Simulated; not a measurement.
Starting structure for SiH2 on the (100) surface of germanium (p(2x2) alternately buckled dimers; a constructed slab, bottom: dihydride, held), one in a cell of 66 Å², started at the site 'hollow Ge-Ge-Ge-Ge over Ge at depth 3.2 Å'.

```yaml
crystal:
  lattice:
    - [8.14587, 0.00000, 0.00000]
    - [0.00000, 8.14587, 0.00000]
    - [0.00000, 0.00000, 30.50000]
  atoms:
    - { symbol: Ge, position: [0.25000, 0.00000, 0.34812] }
    - { symbol: Ge, position: [0.75000, 0.00000, 0.34812] }
    - { symbol: Ge, position: [0.25000, 0.50000, 0.34812] }
    - { symbol: Ge, position: [0.75000, 0.50000, 0.34812] }
    - { symbol: Ge, position: [0.25000, 0.25000, 0.39534] }
    - { symbol: Ge, position: [0.75000, 0.25000, 0.39534] }
    - { symbol: Ge, position: [0.25000, 0.75000, 0.39534] }
    - { symbol: Ge, position: [0.75000, 0.75000, 0.39534] }
    - { symbol: Ge, position: [0.99798, 0.25025, 0.44210] }
    - { symbol: Ge, position: [0.50202, 0.24975, 0.44210] }
    - { symbol: Ge, position: [0.99798, 0.74975, 0.44210] }
    - { symbol: Ge, position: [0.50202, 0.75025, 0.44210] }
    - { symbol: Ge, position: [0.99146, 0.00000, 0.48903] }
    - { symbol: Ge, position: [0.50156, 0.00000, 0.48925] }
    - { symbol: Ge, position: [0.99844, 0.50000, 0.48925] }
    - { symbol: Ge, position: [0.50854, 0.50000, 0.48903] }
    - { symbol: Ge, position: [0.24535, 0.00000, 0.53298] }
    - { symbol: Ge, position: [0.74599, 0.00000, 0.53930] }
    - { symbol: Ge, position: [0.25465, 0.50000, 0.53298] }
    - { symbol: Ge, position: [0.75401, 0.50000, 0.53930] }
    - { symbol: Ge, position: [0.25000, 0.25000, 0.57925] }
    - { symbol: Ge, position: [0.75000, 0.25000, 0.58772] }
    - { symbol: Ge, position: [0.25000, 0.75000, 0.57925] }
    - { symbol: Ge, position: [0.75000, 0.75000, 0.58772] }
    - { symbol: Ge, position: [0.01083, 0.23375, 0.63209] }
    - { symbol: Ge, position: [0.48917, 0.26625, 0.63209] }
    - { symbol: Ge, position: [0.01083, 0.76625, 0.63209] }
    - { symbol: Ge, position: [0.48917, 0.73375, 0.63209] }
    - { symbol: Ge, position: [0.07854, 0.00000, 0.68573] }
    - { symbol: Ge, position: [0.37519, 0.00000, 0.65713] }
    - { symbol: Ge, position: [0.12481, 0.50000, 0.65713] }
    - { symbol: Ge, position: [0.42146, 0.50000, 0.68573] }
    - { symbol: H, position: [0.39806, 0.00000, 0.31517] }
    - { symbol: H, position: [0.10194, 0.00000, 0.31517] }
    - { symbol: H, position: [0.89806, 0.00000, 0.31517] }
    - { symbol: H, position: [0.60194, 0.00000, 0.31517] }
    - { symbol: H, position: [0.39806, 0.50000, 0.31517] }
    - { symbol: H, position: [0.10194, 0.50000, 0.31517] }
    - { symbol: H, position: [0.89806, 0.50000, 0.31517] }
    - { symbol: H, position: [0.60194, 0.50000, 0.31517] }
    - { symbol: Si, position: [0.22687, 0.23842, 0.71130] }
    - { symbol: H, position: [0.36804, 0.23842, 0.74245] }
    - { symbol: H, position: [0.08569, 0.23842, 0.74245] }
```

Calculation: PBE (plane waves to 420 eV, PAW).

Slab: 43 atoms, 11.3 Å thick at the start with caps and adatoms under the adsorbate (thin: gaps and levels are the slab's own); k 3x3x1, smearing 0.01 eV, dipole-corrected; 24 atoms held, the rest relaxed; no symmetry held; no spin, no spin-orbit, no U, no dispersion correction. Held atoms (counted from 1): 1, 2, 3, 4, 5, 6, 7, 8, 9, 10, 11, 12, 13, 14, 15, 16, 33, 34, 35, 36, 37, 38, 39, 40.

Question: Which atoms move most when this structure relaxes, how far, and what energy is gained?

Answer: the energy falls by 1.72 eV. At the end it is bonded to 2 Ge. In PBE it is, or lies within 0.03 eV of, the lowest of the starts that converged. Moves over a fifth of the largest (Å, atoms counted from 1):

| atom | Δx | Δy | Δz |
|---|---|---|---|
| H42 | -2.30 | -0.07 | 0.89 |
| H43 | -2.05 | -0.02 | -0.40 |
| Si41 | -1.70 | 0.03 | 0.44 |
| Ge31 | -0.14 | -0.31 | 0.53 |

Path of the relaxation:

```
step  E − E_final (eV)  largest force component (eV/Å)
----  ----------------  ------------------------------
1                1.725                           0.786
4                1.070                           0.470
7                0.373                           0.237
10               0.167                           0.190
12               0.105                           0.159
15               0.042                           0.202
18               0.010                           0.236
21               0.000                           0.016
```
